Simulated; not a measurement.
## (ZnO)6/(TiC)6 rock salt (001) superlattice on ZnO (ZnO held in this type, which need not be the stable form)

A (001) superlattice of 6 layers of ZnO and 6 of TiC (both in the rock salt type), in-plane lattice that of ZnO; the cell holds Zn6O6Ti6C6 (ZnO held in this type, which need not be the stable form). TiC is a metal, and barriers are from its Fermi level to the edges of the other layer.

The numbers are results of PBE (plane waves to 420 eV, PAW), not measurements. Spin–orbit coupling is left out; the runs are not spin-polarised. Its k-point mesh 12×12×2, Fermi–Dirac width 0.05 eV.

period: 26.03 Å
in-plane lattice vector: 3.062 Å
hole barrier (PBE): 0.92 eV

This is more than the PBE gap of bulk rock salt ZnO (0.75 eV), so TiC's Fermi level lies above ZnO's bulk conduction band edge and there is no electron barrier at this level. PBE gaps are too small, and electrons that spill into the ZnO for this reason can shift the hole barrier too.

```xyz
24
Lattice="3.0618 0.0000 0.0000 0.0000 3.0618 0.0000 0.0000 0.0000 26.0311" Properties=species:S:1:pos:R:3 pbc="T T T"
Zn     0.0000     0.0000    -0.0239
O      1.5309     1.5309     0.0268
Zn     1.5309     1.5309     2.1719
O      0.0000     0.0000     2.1567
Zn     0.0000     0.0000     4.3274
O      1.5309     1.5309     4.3314
Zn     1.5309     1.5309     6.4976
O      0.0000     0.0000     6.4936
Zn     0.0000     0.0000     8.6531
O      1.5309     1.5309     8.6683
Zn     1.5309     1.5309    10.8489
O      0.0000     0.0000    10.7983
Ti     0.0000     0.0000    13.0141
C      1.5309     1.5309    13.0067
Ti     1.5309     1.5309    15.1812
C      0.0000     0.0000    15.1630
Ti     0.0000     0.0000    17.3443
C      1.5309     1.5309    17.3409
Ti     1.5309     1.5309    19.5118
C      0.0000     0.0000    19.5151
Ti     0.0000     0.0000    21.6749
C      1.5309     1.5309    21.6930
Ti     1.5309     1.5309    23.8420
C      0.0000     0.0000    23.8494
```
